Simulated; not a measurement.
Structure of amorphous IGZO (In₆Ga₆Zn₁₄O₃₂) (periodic cell):

```xyz
58
Lattice="9.0964 0.0000 0.0000 0.0000 9.0964 0.0000 0.0000 0.0000 9.0964" Properties=species:S:1:pos:R:3 pbc="T T T"
In     8.7239     2.3513     1.2737
In     4.8684     8.7746     7.4514
In     0.9817     4.1575     7.6974
In     0.5324     1.0482     7.2449
In     0.2605     0.2703     3.8373
In     8.8775     8.1118     0.7578
Ga     1.5801     5.0726     1.9750
Ga     6.6700     4.7575     5.6827
Ga     5.5324     6.9026     0.7561
Ga     2.9660     7.5310     2.7158
Ga     6.0048     0.6995     1.7875
Ga     3.6773     1.4295     3.3573
Zn     7.5679     5.1793     8.8850
Zn     4.0617     4.7189     4.1015
Zn     2.1159     7.5153     7.8949
Zn     8.0483     6.0792     3.2178
Zn     4.4701     3.6237     0.9543
Zn     1.4809     6.2312     5.0470
Zn     2.8024     1.4622     0.0459
Zn     3.6432     2.7577     6.4133
Zn     6.5599     1.5184     5.1571
Zn     7.9608     7.5635     6.2496
Zn     6.5136     2.3105     8.2262
Zn     0.2650     3.2835     4.6194
Zn     5.3536     7.4392     4.2622
Zn     4.0881     5.3309     7.6563
O      8.3095     0.5758     5.6630
O      0.4053     4.3953     0.6750
O      0.1523     8.0030     7.7888
O      5.4815     0.7317     3.6566
O      5.5998     5.0735     0.1005
O      0.6362     4.9911     3.6008
O      4.8584     4.5436     6.1048
O      0.9450     0.9162     0.3598
O      3.6094     2.8455     4.4562
O      7.5391     6.5264     1.2816
O      3.3630     4.6916     2.1564
O      9.0418     7.3632     4.5048
O      2.4193     0.0486     3.4821
O      6.5631     2.4306     1.0931
O      6.3486     5.7119     4.0696
O      4.0829     1.6243     1.5014
O      7.9112     5.4700     6.9631
O      6.0120     7.8372     6.0263
O      8.4000     2.6601     8.1307
O      4.0028     7.0933     8.5243
O      3.2959     6.5755     4.3100
O      7.4434     3.2391     5.0044
O      1.3927     2.7392     6.1969
O      2.7827     0.3034     7.4557
O      3.1297     3.3773     8.3476
O      5.3920     1.6731     6.8631
O      4.7822     7.6457     2.2890
O      2.0080     5.7989     6.8994
O      1.5749     6.9873     1.5673
O      6.1214     8.7112     0.1557
O      7.9300     0.2400     2.1841
O      0.6491     2.1928     3.0721
```

These are PBE, scalar-relativistic without spin-orbit coupling (plane waves to 420 eV, PAW) values and carry that method's errors.

It comes from a melt-quench run on a machine-learned potential (CHGNet), relaxed afterwards by DFT. O atoms were pushed apart under 1.9 Å during the dynamics, to hinder bonds among them. The hot cell started wider than the set density and was brought back towards it in steps. It is the lowest in DFT energy of 2 quenches. It is a model cell: composition and starting density were chosen by hand, and all elements were melted together. No dispersion term was used. A short ab initio anneal came between quench and relaxation. Its density started from a set value of 5.80 and ended at 5.59 g/cm³. Cooling (nominally 170 K/ps over its main leg) ran many orders faster than in experiment, which tends to leave more defects and strain. A cell of this size samples the disorder only roughly. The volume was free in the relaxation, at fixed shape. Stress components on the final sampling reach 2.9 GPa.

Cut-offs for bonds: In-In 3.12 Å, In-Ga 2.90 Å, In-Zn 2.90 Å, In-O 2.74 Å, Ga-Ga 2.68 Å, Ga-Zn 2.68 Å, Ga-O 2.30 Å, Zn-Zn 2.68 Å, Zn-O 2.60 Å, O-O 1.58 Å. Two cations that share two anions don't count as bonded, nor two that share one unless they lie closer than In-In 3.04 Å, In-Ga 2.82 Å, In-Zn 2.82 Å, Ga-Ga 2.61 Å, Ga-Zn 2.61 Å, Zn-Zn 2.61 Å.

Question: Give the coordination numbers, mean bond lengths and angles.

Answer: 
The mean coordination of In by anions is 5.50 (3 with 5, 3 with 6), the mean coordination of Ga by anions is 4.33 (4 with 4, 2 with 5) and the mean coordination of Zn by anions is 4.36 (1 with 3, 7 with 4, 6 with 5). The mean coordination of O is 3.75 (9 with 3, 22 with 4, 1 with 5) and the mean Zn-O bond comes out as 2.067 Å (spread 0.133 Å, 61 counted). The mean In-O bond is 2.206 Å (spread 0.118 Å, 33 counted), the mean Ga-O bond is 1.926 Å (spread 0.082 Å, 26 counted) and the bond angle at In is mean 105.0°, spread 28.3°. The bond angle at Ga is mean 107.7°, spread 19.0°. The bond angle at Zn is mean 108.0°, spread 23.1°. The bond angle at O comes out as mean 109.9°, spread 17.0°.

Question: List the pairs of like atoms that count as bonded by the rules above.

Answer: There are none by these rules.
